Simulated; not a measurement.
The reference is MoTe2 in the 2H-MoS2 type structure (space group P6_3/mmc, No. 194; a = 3.4966 Å, c = 13.6958 Å; layered, stacked along the Cartesian z axis). Axes: x lies along a and z along c of the hexagonal cell.

All numbers come from PBE-D3(BJ) (PAW; 420 eV plane waves; no spin-orbit coupling).

For the base:

* **Pressure**: 0.0 kbar

The change: strain tensor (xx, yy, zz, yz, xz, xy) = (−1.22, +0.25, −1.15, +0.43, −0.42, −0.21) %, atoms relaxed at fixed cell.

Question: How does this affect the energy relative to the base?

Answer: The energy goes up by 3.0 meV/atom.

Question: What happens to the pressure?

Answer: The pressure (mean of the normal stresses, compression positive) goes from zero to 10.8 kbar.

Question: What happens to the largest internal atomic displacement?

Answer: The largest internal atomic displacement is 0.033 Å.

Stability against distortions was not tested. The D3 term's C6 switches between coordination references near this geometry, which can add small steps to energies.
